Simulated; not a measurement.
## A computed series for hypothetical Fm-3m WSe2: pressure series

The reference is WSe$_{2}$ (space group Fm-3m, No. 225; a = 6.266 Å; ferromagnetic; a hypothetical phase, not in the database extracts checked).

Cell and atoms are relaxed at each pressure.

Calculations: DFT with PBE, PAW potentials and a 420 eV plane-wave cutoff, spin-orbit coupling left out.

```tsv
P (GPa)	V (Å³/atom)
-2.00	20.881
-1.02	20.689
1.80	20.186
4.20	19.799
9.00	19.094
18.00	17.967
```

A third-order Birch–Murnaghan fit to these points gives V₀ = 20.51 Å³/atom, B₀ of roughly 110 GPa and B₀′ = 2.8. The fit includes the point at 18 GPa, where the starting moment was lost, so B₀ and B₀′ don't describe a single magnetic state. At pressure 18 GPa the volume is 87.6 % of V₀.

The magnetic state is the one reached from the starting moments; other magnetic orders of this hypothetical phase were not tried. Real WSe₂ is a layered, non-magnetic semiconductor. Load acts through the strain it causes; cell and atoms are relaxed under it. Stability against distortions was not tested. No other phases were tried under pressure. Seeded moments were not kept for pressure 18 GPa.
